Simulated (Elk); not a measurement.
**Short convergence ladders for Fe (Im-3m, 1 atom in the cell)**

```yaml
crystal:
  lattice:
    - [-1.43070, 1.43070, 1.43070]
    - [1.43070, -1.43070, 1.43070]
    - [1.43070, 1.43070, -1.43070]
  atoms:
    - { symbol: Fe, position: [0.00000, 0.00000, 0.00000], spin: 2.5 }
```
(The spins are starting values, not results.)

Base method: PBE, all-electron FP-LAPW, Elk's shipped species files, default APW+lo basis (Elk).

Base settings: xctype = 20; spinpol = true; rgkmax = 7; stype = 3; swidth = 0.00367493 Ha; ngridk = 6 6 6; reducebf = 0.7; rmtscf = 0.91; nempty = 10 per atom; bfcmt = [[0.0, 0.0, -2.5]].

**The density cutoff**

The second cell is the first with its lattice scaled by 0.98.

The mesh stays at the base's, so the ladder's end is converged at best in this setting alone.

Only quantities that move along the ladder and can be compared are tabulated.

```csv
gmaxvr,free energy less the last step's (meV/atom),energy of the compressed cell less the first (meV/atom)
6.4 1/bohr,-5.59,-1.18
7.2 1/bohr,0.62,2.59
7.9 1/bohr,0.61,2.98
9.1 1/bohr,0.38,2.96
10.1 1/bohr,0.20,2.95
11.1 1/bohr,0.17,2.95
12.8 1/bohr,0.00,2.95
```

Coarsest gmaxvr that holds the free energy within 2 meV/atom of the last step, with all finer ones: 7.2 1/bohr; the step before is off by 5.6 meV/atom.

Coarsest gmaxvr that holds the energy of the compressed cell less the first within 0.5 meV/atom of the last step, with all finer ones: 7.2 1/bohr; the step before is off by 4.1 meV/atom.

**The setting lmaxapw**

The mesh stays at the base's, so the ladder's end is converged at best in this setting alone.

Only quantities that move along the ladder and can be compared are tabulated.

| lmaxapw | free energy less the last step's (meV/atom) |
|---|---|
| 6 | -51.78 |
| 7 | -16.40 |
| 9 | -0.61 |
| 10 | -0.08 |
| 12 | 0.00 |
| 14 | 0.00 |

Coarsest lmaxapw that holds the free energy within 2 meV/atom of the last step, with all finer ones: 9; the step before is off by 16 meV/atom.

On the base run: the starting cell has typed, rounded lattice constants, without a prior relaxation at this level. Its lattice was rescaled by up to half a per cent. With one magnetic atom in the cell only a parallel order is possible. Values depend on the basis (sphere radii, cutoffs, local orbitals), which need not be converged. Without a gap this mesh is coarse (it stands for a supercell whose shortest vector is 15 Å).

Left out of this page: 2 runs of the series outside the window shown, repeating another row's setting, or not comparable.
